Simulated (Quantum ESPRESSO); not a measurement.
**Worked example: self-consistent single point of Rh2YSi2 (I4/mmm, 5 atoms in the cell) in Quantum ESPRESSO**

Method of the run: LDA (PZ), GBRV 1.5 ultrasoft (LDA) pseudopotentials (plane waves; Quantum ESPRESSO).

This input was run:

```fortran
&control
   calculation = 'scf',
   outdir = './out',
   pseudo_dir = './',
   tprnfor = .true.,
   tstress = .true.,
/
&system
   ibrav = 0,
   nat = 5,
   ntyp = 3,
   ecutwfc = 40,
   ecutrho = 320,
   occupations = 'smearing',
   smearing = 'marzari-vanderbilt',
   degauss = 0.0147,
/
&electrons
   conv_thr = 1.0d-9,
/
ATOMIC_SPECIES
Rh   102.9055  rh_lda_v1.4.uspp.F.UPF
Y     88.9058  y_lda_v1.4.uspp.F.UPF
Si    28.0850  si_lda_v1.uspp.F.UPF
CELL_PARAMETERS angstrom
  -2.01150000     2.01150000     4.95000000
   2.01150000    -2.01150000     4.95000000
   2.01150000     2.01150000    -4.95000000
ATOMIC_POSITIONS crystal
Rh    0.75000000    0.25000000    0.50000000
Rh    0.25000000    0.75000000    0.50000000
Y     0.00000000    0.00000000    0.00000000
Si    0.37500000    0.37500000    0.00000000
Si    0.62500000    0.62500000    0.00000000
K_POINTS automatic
8 8 8  0 0 0
```

Output, abridged:

```
     Message from routine setup:
     using ibrav=0 with symmetry is DISCOURAGED, use correct ibrav instead
     G-vector sticks info
     --------------------
     sticks:   dense  smooth     PW     G-vecs:    dense   smooth      PW
     Sum        2559    1281    451                52273    18553    3903

     bravais-lattice index     =            0
     lattice parameter (alat)  =      10.7888  a.u.
     unit-cell volume          =     540.6321 (a.u.)^3
     number of atoms/cell      =            5
     number of atomic types    =            3
     number of electrons       =        49.00
     number of Kohn-Sham states=           30
     kinetic-energy cutoff     =      40.0000  Ry
     charge density cutoff     =     320.0000  Ry
     scf convergence threshold =      1.0E-09
     mixing beta               =       0.7000
     number of iterations used =            8  plain     mixing
     Exchange-correlation= SLA  PZ   NOGX NOGC
                           (   1   1   0   0   0   0   0)

     crystal axes: (cart. coord. in units of alat)
               a(1) = (  -0.352327   0.352327   0.867024 )
               a(2) = (   0.352327  -0.352327   0.867024 )
               a(3) = (   0.352327   0.352327  -0.867024 )

     reciprocal axes: (cart. coord. in units 2 pi/alat)
               b(1) = (  0.000000  1.419136  0.576685 )
               b(2) = (  1.419136  0.000000  0.576685 )
               b(3) = (  1.419136  1.419136  0.000000 )

     ./rh_lda_v1.4.uspp.F.UPF
     Pseudo is Ultrasoft + core correction, Zval = 15.0
     Using radial grid of  969 points,  7 beta functions with:
     Q(r) pseudized with  8 coefficients,  rinner =    1.200   1.200   1.200
                                                       1.200   1.200

     ./y_lda_v1.4.uspp.F.UPF
     Pseudo is Ultrasoft + core correction, Zval = 11.0
     Using radial grid of  885 points,  6 beta functions with:
     Q(r) pseudized with  8 coefficients,  rinner =    1.200   1.200   1.200
                                                       1.200   1.200

     ./si_lda_v1.uspp.F.UPF
     Pseudo is Ultrasoft + core correction, Zval =  4.0
     Using radial grid of  899 points,  6 beta functions with:
     Q(r) pseudized with  8 coefficients,  rinner =    0.900   0.900   0.900
                                                       0.900   0.900

     atomic species   valence    mass     pseudopotential
     Rh               15.00   102.90550     Rh( 1.00)
     Y                11.00    88.90580     Y ( 1.00)
     Si                4.00    28.08500     Si( 1.00)

     16 Sym. Ops., with inversion, found

   Cartesian axes

     site n.     atom                  positions (alat units)
         1        Rh     tau(   1) = (  -0.0000000   0.3523272   0.4335122  )
         2        Rh     tau(   2) = (   0.3523272  -0.0000000   0.4335122  )
         3        Y      tau(   3) = (   0.0000000   0.0000000   0.0000000  )
         4        Si     tau(   4) = (   0.0000000   0.0000000   0.6502682  )
         5        Si     tau(   5) = (   0.0000000   0.0000000   1.0837804  )

     number of k points=    59  Marzari-Vanderbilt smearing, width (Ry)=  0.0147
                       cart. coord. in units 2pi/alat
        k(    1) = (   0.0000000   0.0000000   0.0000000), wk =   0.0039062
        k(    2) = (   0.1773919   0.1773919   0.0000000), wk =   0.0156250
        k(    3) = (   0.3547839   0.3547839   0.0000000), wk =   0.0156250
   [... 56 lines left out ...]

     Dense  grid:    52273 G-vectors     FFT dimensions: (  64,  64,  64)

     Smooth grid:    18553 G-vectors     FFT dimensions: (  45,  45,  45)

     Initial potential from superposition of free atoms

     starting charge      47.9949, renormalised to      49.0000

     negative rho (up, down):  1.029E-01 0.000E+00

     Self-consistent Calculation

     iteration #  1     ecut=    40.00 Ry     beta= 0.70
     Davidson diagonalization with overlap
     ethr =  1.00E-02,  avg # of iterations =  2.2

     negative rho (up, down):  1.093E-01 0.000E+00

     total energy              =    -454.64303225 Ry
     estimated scf accuracy    <       1.08795360 Ry

     iteration #  2     ecut=    40.00 Ry     beta= 0.70
     Davidson diagonalization with overlap
     ethr =  2.22E-03,  avg # of iterations =  3.3

     negative rho (up, down):  1.070E-01 0.000E+00

     total energy              =    -454.43101967 Ry
     estimated scf accuracy    <       4.55591333 Ry

     iteration #  3     ecut=    40.00 Ry     beta= 0.70
     Davidson diagonalization with overlap
     ethr =  2.22E-03,  avg # of iterations =  2.7

     negative rho (up, down):  1.076E-01 0.000E+00

     total energy              =    -455.17538259 Ry
     estimated scf accuracy    <       0.16133548 Ry

   [... 6 blocks of this kind left out ...]

     iteration # 10     ecut=    40.00 Ry     beta= 0.70
     Davidson diagonalization with overlap
     ethr =  2.38E-11,  avg # of iterations =  3.0

     negative rho (up, down):  1.080E-01 0.000E+00

     total energy              =    -455.20521021 Ry
     estimated scf accuracy    <          1.4E-09 Ry

     iteration # 11     ecut=    40.00 Ry     beta= 0.70
     Davidson diagonalization with overlap
     ethr =  2.93E-12,  avg # of iterations =  4.0

     negative rho (up, down):  1.080E-01 0.000E+00

     End of self-consistent calculation

          k = 0.0000 0.0000 0.0000 (  2339 PWs)   bands (ev):

   -31.9576 -31.9576 -31.7469 -31.7469 -31.7264 -31.6769 -27.3917  -7.4747
    -7.4370  -7.4370   3.9560   6.8489   8.4575   9.8935   9.9932   9.9932
    11.6928  12.2508  12.2508  12.7133  13.1236  13.5208  13.9765  13.9765
    14.4173  14.8365  17.3076  17.3076  17.6598  18.8417

          k = 0.1774 0.1774 0.0000 (  2313 PWs)   bands (ev):

   -31.9618 -31.9239 -31.7826 -31.7439 -31.7226 -31.6803 -27.3899  -7.4716
    -7.4571  -7.4518   4.2392   6.9589   8.7265   9.6191  10.1851  10.2052
    11.1706  11.8574  12.5600  12.7914  13.0710  13.1985  13.2239  13.9507
    14.2934  15.2947  15.7629  17.8758  18.3515  19.1806

   [... 57 blocks of this kind left out ...]

     the Fermi energy is    14.9395 ev

!    total energy              =    -455.20521021 Ry
     estimated scf accuracy    <          2.2E-11 Ry
     smearing contrib. (-TS)   =      -0.00053379 Ry
     internal energy E=F+TS    =    -455.20467642 Ry

     The total energy is F=E-TS. E is the sum of the following terms:
     one-electron contribution =    -142.85770080 Ry
     hartree contribution      =     102.46086638 Ry
     xc contribution           =     -96.08106287 Ry
     ewald contribution        =    -318.72677913 Ry

     convergence has been achieved in  11 iterations

     negative rho (up, down):  1.080E-01 0.000E+00

     Forces acting on atoms (cartesian axes, Ry/au):

     atom    1 type  1   force =     0.00000000    0.00000000    0.00000000
     atom    2 type  1   force =     0.00000000    0.00000000    0.00000000
     atom    3 type  2   force =    -0.00000000   -0.00000000    0.00000000
     atom    4 type  3   force =     0.00000000    0.00000000    0.01715689
     atom    5 type  3   force =     0.00000000    0.00000000   -0.01715689

     Total force =     0.024264     Total SCF correction =     0.000001

     negative rho (up, down):  1.080E-01 0.000E+00
          total   stress  (Ry/bohr**3)                   (kbar)     P=      -40.06
  -0.00028981  -0.00000000  -0.00000000          -42.63       -0.00       -0.00
  -0.00000000  -0.00028981  -0.00000000           -0.00      -42.63       -0.00
  -0.00000000  -0.00000000  -0.00023741           -0.00       -0.00      -34.92

   JOB DONE.
```

The run converged in 11 iterations.

The starting cell comes from a database of published, mostly measured structures (it also holds non-ambient and calculated ones), without a prior relaxation at this level. Spin polarisation is off. With a pressure of about -4 GPa the cell is away from its equilibrium volume at this level.

Cost on one core of a shared machine: roughly 3 min.
